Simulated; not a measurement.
Cell and atoms of amorphous Si21O42 on 4H silicon carbide (0001): Atoms 1 to 96 are the crystal's; the lateral cell is the crystal's, and c was relaxed.

```xyz
159
Lattice="9.2823 0.0000 0.0000 0.0000 10.7182 0.0000 0.0000 0.0000 20.5884" Properties=species:S:1:pos:R:3 pbc="T T T"
C      0.0481     1.7817     0.3135
C      1.6732     4.4039     0.4245
C      0.0065     7.1332     0.3645
C      1.4774     9.8131     0.2507
C      3.2696     1.5954     0.2141
C      4.6834     4.4287     0.5920
C      2.9782     7.0148     0.2404
C      4.5569     9.8390     0.3940
C      6.3179     1.7207     0.3648
C      7.7441     4.5390     0.3494
C      6.2168     7.0808     0.1794
C      7.6259     9.9721     0.1995
C      0.0037     0.0108     2.8270
C      1.6256     2.6650     2.8038
C      0.0583     5.3536     2.8499
C      1.5766     8.0655     2.8465
C      3.0761    10.7155     2.9370
C      4.6918     2.6733     2.8389
C      3.1418     5.3846     2.9591
C      4.6506     8.0300     2.7513
C      6.1874     0.0042     2.9392
C      7.7815     2.7189     2.8415
C      6.2229     5.3978     2.9127
C      7.7392     8.0856     2.7723
C      1.5682     0.9204     5.4128
C      0.0675     3.5899     5.3766
C      1.5918     6.2959     5.4008
C      0.0325     8.9727     5.3680
C      4.6663     0.9226     5.4143
C      3.1431     3.6106     5.3958
C      4.6730     6.3060     5.4247
C      3.1379     8.9616     5.4140
C      7.7560     0.9105     5.4126
C      6.2381     3.6078     5.3740
C      7.7887     6.2951     5.3459
C      6.2006     8.9507     5.3859
C      0.0253     0.0591     7.9773
C      1.6413     2.7179     7.9222
C      0.0579     5.4098     7.9021
C      1.5780     8.0942     7.9060
C      3.1326     0.0718     7.9713
C      4.7163     2.7410     7.8528
C      3.1274     5.4264     8.0036
C      4.6728     8.0831     7.9793
C      6.2028     0.0260     8.0184
C      7.8060     2.7119     7.9186
C      6.2300     5.4285     7.8995
C      7.7730     8.0939     7.8313
Si     9.2264     0.0687     0.8560
Si     1.6170     2.5556     0.7782
Si     0.0616     5.3965     0.9149
Si     1.4891     7.9931     0.9002
Si     3.0126    10.6582     1.0818
Si     4.7268     2.6009     0.8569
Si     3.1441     5.3195     1.0936
Si     4.5951     7.9767     0.7026
Si     6.1423    10.6845     1.0907
Si     7.8581     2.6795     0.8806
Si     6.2074     5.3638     1.0333
Si     7.7669     8.0875     0.7672
Si     1.5370     0.9137     3.4846
Si     0.0743     3.5706     3.4265
Si     1.5779     6.2836     3.4729
Si     0.0138     8.9604     3.4311
Si     4.6447     0.9075     3.5032
Si     3.1384     3.5704     3.4650
Si     4.6746     6.2978     3.4954
Si     3.1230     8.9195     3.4760
Si     7.7624     0.9177     3.4606
Si     6.2362     3.5871     3.4497
Si     7.7970     6.2954     3.4148
Si     6.1892     8.9187     3.4485
Si     0.0294     0.0293     6.0250
Si     1.6144     2.7016     6.0105
Si     0.0508     5.3907     5.9295
Si     1.5773     8.0836     5.9995
Si     3.1231     0.0397     6.0347
Si     4.6862     2.7169     5.9758
Si     3.1297     5.3999     6.0300
Si     4.6706     8.0822     6.0533
Si     6.1994     0.0117     6.0337
Si     7.7907     2.7051     5.9443
Si     6.2340     5.4081     5.9272
Si     7.7708     8.0823     5.9526
Si     0.0984     1.8526     8.5516
Si     1.5857     4.4855     8.5470
Si     0.0277     7.2152     8.4654
Si     1.5745     9.8818     8.5412
Si     3.2123     1.8695     8.5657
Si     4.6944     4.5134     8.4869
Si     3.1070     7.2270     8.6084
Si     4.6252     9.8536     8.6555
Si     6.2358     1.8376     8.4960
Si     7.7822     4.5155     8.1633
Si     6.2488     7.2211     8.4994
Si     7.7732     9.8495     8.5446
Si     6.9319     6.4306    19.1524
Si     7.8189     8.0275    10.7033
Si     4.9184     2.8729    10.7661
Si     5.0142     3.1449    15.7944
Si     0.5742    10.6708    16.1728
Si     1.0602     3.0689    11.1894
Si     2.3140     6.1416    19.1857
Si     2.9312     9.0115    10.8962
Si     1.5829     9.7862    18.9370
Si     8.9833     3.4980    14.6455
Si     7.5776     1.6884    16.6102
Si     0.2080     7.2884    17.9563
Si     4.8657     8.0736    15.2767
Si     8.6059     6.5674    15.0814
Si     4.1374     0.2724    19.5351
Si     6.9550     0.7620    19.4633
Si     6.9959     7.0094    13.3564
Si     2.4656     9.7543    13.9914
Si     6.4004     3.9804    13.2474
Si     2.2926     1.8402    14.8020
Si     4.6548     5.7594    17.1634
O      0.5002    10.2813    17.7590
O      4.4414     6.5479    15.7255
O      5.7779     4.1238    14.7299
O      7.7525     1.4904    18.2077
O      7.9924     7.5392    18.4897
O      6.0080     1.9049    16.1707
O      7.7915     9.5877    10.2039
O      5.5122     0.4205    18.6519
O      4.8395     4.3884    10.1400
O      3.6623     2.6138    15.0984
O      1.6659     9.7999    10.2005
O      8.3163     0.4344    15.8144
O      2.2547     4.5396    19.6651
O      4.5979     4.1324    17.0106
O      3.0324    10.3874    18.4735
O      3.0130     7.4735    10.2746
O      9.1842     7.4283    16.2711
O      0.1785     2.0204    10.2007
O      9.2503     5.1328    14.8434
O      0.9400     5.8852    18.1944
O      3.5247     6.3167    18.1260
O      2.6552     0.6455    13.7327
O      7.8611     7.9138    12.3331
O      4.3250     9.7409    10.3271
O      6.4636     7.2571    10.1594
O      5.7329     7.8614    13.8700
O      6.6581     5.5348    12.7483
O      8.3873     3.0261    16.0778
O      6.1650     2.0038    10.1511
O      7.5371     4.9029    19.5047
O      3.5065     2.1003    10.2680
O      6.1011     6.1635    17.7553
O      1.4928     8.2048    18.4257
O      9.1415     7.2448    10.1281
O      1.4204     4.3814    10.1917
O      1.6689     1.1714    16.1436
O      7.8951     3.2960    13.4206
O      1.0791     9.6439    14.9326
O      1.1360     2.8650    14.2622
O      5.3510     3.1257    12.3332
O      3.6136     9.0477    14.9158
O      2.6120     9.0326    12.5140
```

All values below come from PBE, scalar-relativistic without spin-orbit coupling (plane waves to 420 eV, PAW).

The film was packed at random, melted and quenched on the CHGNet potential while the crystal's atoms were held, annealed with the faces free, and all was then relaxed with DFT. O atoms were pushed apart under 1.9 Å during the dynamics, to hinder bonds among them. The hot cell started wider than the set density and was brought back towards it in steps. It is the lowest in DFT energy of 8 quenches. It is a model cell: composition and starting density were chosen by hand. No dispersion term was used.

Neighbours within C-C 1.78 Å, C-Si 2.19 Å, C-O 1.70 Å, Si-Si 2.60 Å, Si-O 1.92 Å, O-O 1.58 Å count as bonded. Two cations that share two anions don't count as bonded, nor two that share one unless they lie closer than C-C 1.63 Å, C-Si 2.00 Å, Si-Si 2.38 Å.

Which bonds join crystal and film, and how many per nm² of interface (two interfaces a cell)?

Si-O: 11 (5.5 per nm²), C-Si: 7 (3.5 per nm²), C-O: 2 (1.0 per nm²), Si-Si: 2 (1.0 per nm²).

Give the coordination and bond lengths of the film's atoms.


```
Property                                                         Result
-----------------------  ----------------------------------------------
Mean coordination of Si  3.90 (1 with 2, 2 with 3, 16 with 4, 2 with 5)
Mean coordination of O                                 2.00 (42 with 2)
Mean Si-O bond                                 1.644 Å (spread 0.028 Å)
Mean Si-Si bond                                2.432 Å (spread 0.037 Å)
Bond angle at Si                              mean 108.2°, spread 15.2°
Bond angle at O                               mean 130.8°, spread 12.7°
```

How many Si atoms have 0, 1, 2, 3 and 4 or more oxygen neighbours?

0: 37, 1: 11, 2: 4, 3: 5, 4: 12.
